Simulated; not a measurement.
Starting geometry of a relaxation of a model of amorphous silicon oxynitride (Si₃₀N₃₈O₃), as a machine-learned potential (CHGNet) left it. It is a model cell: composition and starting density were chosen by hand, and all elements were melted together.

```xyz
71
Lattice="9.3077 0.0000 0.0000 0.0000 9.3077 0.0000 0.0000 0.0000 9.3077" Properties=species:S:1:pos:R:3 pbc="T T T"
Si     0.6444     0.9197     0.2172
Si     7.2936     8.7416     8.0643
Si     5.9867     3.6099     8.2387
Si     1.5427     5.6452     6.3816
Si     7.0300     7.6309     2.1706
Si     2.4427     6.6728     1.4756
Si     2.3261     7.9552     8.2324
Si     6.5394     2.7760     5.4464
Si     8.5453     0.7492     5.6269
Si     8.5562     2.5633     7.7884
Si     6.3407     6.4672     8.2470
Si     6.4338     7.7478     5.4213
Si     2.3314     3.0722     8.0920
Si     7.1547     1.4825     0.7922
Si     3.6871     3.3527     6.1108
Si     3.4623     5.1874     3.8549
Si     4.7014     2.5575     3.3247
Si     9.1794     5.2334     2.2803
Si     3.1340     7.9402     5.2164
Si     2.2162     0.6598     6.1137
Si     6.3528     4.9509     3.2960
Si     4.3421     4.4794     1.0357
Si     4.1395     1.7130     0.5879
Si     4.5457     8.1672     0.2657
Si     0.2278     7.0870     9.0529
Si     4.5703     7.5053     3.2035
Si     2.5098     0.3897     2.7601
Si     7.7547     4.9855     6.1673
Si     0.0215     2.2790     2.7399
Si     7.1337     0.5152     3.4902
N      0.7941     2.4433     8.5773
N      1.1646     6.6679     7.6920
N      5.3410     3.2728     6.6491
N      5.7963     2.1868     0.0191
N      6.6912     6.3119     6.4954
N      3.1673     5.2525     2.1081
N      5.4771     5.0917     9.0344
N      4.8016     8.1633     4.8354
N      8.6538     1.1908     3.9575
N      7.0942     4.2439     4.7172
N      7.8454     7.2537     8.9318
N      2.8946     8.5394     6.7727
N      3.6006     0.2356     0.0396
N      7.6751     4.0877     7.8464
N      7.5674     5.8752     2.3764
N      2.5609     4.3890     6.9734
N      5.6929     8.0917     8.2906
N      5.4359     3.7900     2.3110
N      1.1005     1.1337     1.8939
N      3.8630     1.4651     2.3419
N      0.4760     3.8885     2.9917
N      3.3956     3.2397     0.1522
N      7.4432     8.8782     6.3350
N      0.7273     6.3255     1.2508
N      7.9290     2.1871     6.2643
N      3.6636     3.5341     4.4017
N      5.3751     7.5941     1.7017
N      2.9169     2.0043     6.8082
N      2.5254     6.2663     4.9905
N      5.0302     5.9260     3.8201
N      8.1260     0.9326     8.7546
N      3.2722     6.9897     9.3069
N      7.1836     8.1079     3.8866
N      2.8895     7.9391     2.5881
N      5.9588     1.6877     4.2051
N      7.1352     0.1368     1.8273
N      2.4099     0.1424     4.4935
N      0.9992     8.6507     9.0984
O      8.1096     2.5468     1.5765
O      0.6167     0.5638     6.4231
O      0.0409     5.1832     5.8545
```

The numbers are results of PBE, scalar-relativistic without spin-orbit coupling (plane waves to 420 eV, PAW), not measurements. Sampling: the zone centre alone; Fermi-Dirac width 0.02 eV; no spin polarisation. The cell may change its shape at fixed volume.

Neighbours within Si-Si 2.60 Å, Si-N 2.10 Å, Si-O 2.12 Å, N-N 1.70 Å, N-O 1.64 Å, O-O 1.58 Å count as bonded. Two cations that share two anions don't count as bonded, nor two that share one unless they lie closer than Si-Si 2.38 Å.

Q: What does the relaxation do?

A: The energy falls by 20 meV/atom in 10 steps, and the largest force component goes from 0.85 to 0.007 eV/Å. The run converged. Stress components of up to 1.9 GPa stay. Mean coordination at one set of cut-offs (metal atoms count anions alone where O, N, F or Cl are present): Si 3.97 to 3.97, N 2.97 to 2.97, O 2.00 to 2.00. A later run seeded with moments lost them.

Q: How do the atoms move (Å, apart from the cell's own change and a common shift)?

A: 
| atom | dx | dy | dz |
|---|---|---|---|
| Si7 | -0.08 | -0.18 | -0.11 |
| N32 | -0.06 | -0.12 | 0.01 |
| N43 | 0.01 | 0.13 | 0.03 |
| N42 | 0.01 | -0.11 | -0.05 |
| Si24 | -0.04 | 0.09 | -0.07 |
| N68 | 0.02 | -0.06 | -0.10 |
| Si23 | 0.09 | 0.04 | 0.06 |
| Si19 | -0.05 | 0.00 | -0.10 |
| N63 | -0.09 | -0.04 | 0.03 |
| Si12 | -0.08 | 0.04 | 0.05 |
| N67 | -0.03 | 0.08 | -0.03 |
| N47 | -0.05 | 0.04 | -0.07 |
| N54 | -0.01 | 0.05 | 0.07 |
| N58 | 0.00 | -0.06 | 0.06 |
| Si1 | 0.05 | -0.07 | -0.02 |
| Si22 | -0.04 | 0.07 | -0.03 |
| Si26 | 0.07 | 0.04 | -0.03 |
| N34 | 0.04 | 0.03 | 0.07 |
| N38 | -0.05 | 0.04 | -0.05 |
| N64 | 0.07 | 0.02 | 0.03 |
| N53 | -0.04 | 0.06 | -0.03 |
| N55 | 0.08 | 0.01 | -0.01 |
| N39 | 0.00 | -0.08 | -0.01 |
| N50 | 0.06 | 0.01 | 0.04 |
| O70 | 0.06 | -0.03 | 0.03 |
| Si2 | -0.04 | 0.06 | -0.02 |
| Si9 | 0.06 | 0.02 | 0.02 |
| N45 | 0.01 | 0.04 | 0.05 |
| N65 | 0.04 | 0.02 | 0.05 |
| N51 | 0.00 | -0.06 | -0.02 |
| N52 | 0.05 | 0.03 | -0.01 |
| Si15 | 0.01 | -0.06 | 0.02 |
| Si4 | -0.03 | -0.04 | -0.03 |
| Si6 | 0.00 | 0.05 | 0.03 |
| Si27 | 0.06 | 0.01 | -0.02 |
| N57 | 0.02 | 0.03 | -0.05 |
| Si29 | 0.02 | -0.04 | -0.04 |
| Si25 | -0.05 | -0.02 | -0.01 |
| N44 | -0.03 | -0.05 | -0.02 |
| Si13 | 0.01 | -0.05 | 0.02 |
| N37 | -0.02 | 0.03 | -0.05 |
| N33 | 0.00 | -0.05 | 0.03 |
| Si5 | -0.01 | 0.04 | 0.04 |
| N40 | -0.04 | 0.02 | 0.02 |
| N46 | 0.01 | -0.04 | -0.03 |
| Si14 | 0.05 | 0.00 | 0.00 |
| N31 | 0.02 | -0.04 | -0.03 |
| Si21 | -0.05 | 0.01 | -0.01 |
| O71 | -0.05 | 0.01 | -0.02 |
| Si30 | -0.02 | 0.01 | 0.04 |
| N56 | 0.04 | -0.02 | 0.02 |
| N49 | 0.02 | -0.04 | -0.02 |
| N35 | -0.01 | 0.01 | 0.04 |
| Si18 | -0.03 | -0.01 | 0.03 |
| N66 | 0.03 | -0.01 | 0.03 |
| N41 | -0.03 | 0.03 | 0.01 |
| N62 | 0.02 | 0.04 | 0.01 |
| Si8 | 0.01 | 0.00 | 0.04 |
| N61 | 0.03 | 0.00 | 0.03 |
| N59 | -0.03 | -0.01 | -0.02 |
| Si28 | -0.03 | 0.02 | 0.01 |
| Si17 | 0.01 | 0.01 | 0.03 |
| Si20 | 0.03 | -0.02 | -0.01 |
| Si16 | 0.02 | 0.01 | 0.03 |
| N48 | -0.01 | 0.03 | -0.01 |
| O69 | 0.01 | 0.00 | -0.03 |
| Si3 | -0.01 | 0.03 | 0.01 |
| Si11 | -0.01 | 0.02 | 0.02 |
| Si10 | 0.00 | -0.03 | 0.01 |
| N60 | 0.00 | 0.02 | 0.01 |
| N36 | 0.00 | 0.01 | 0.00 |
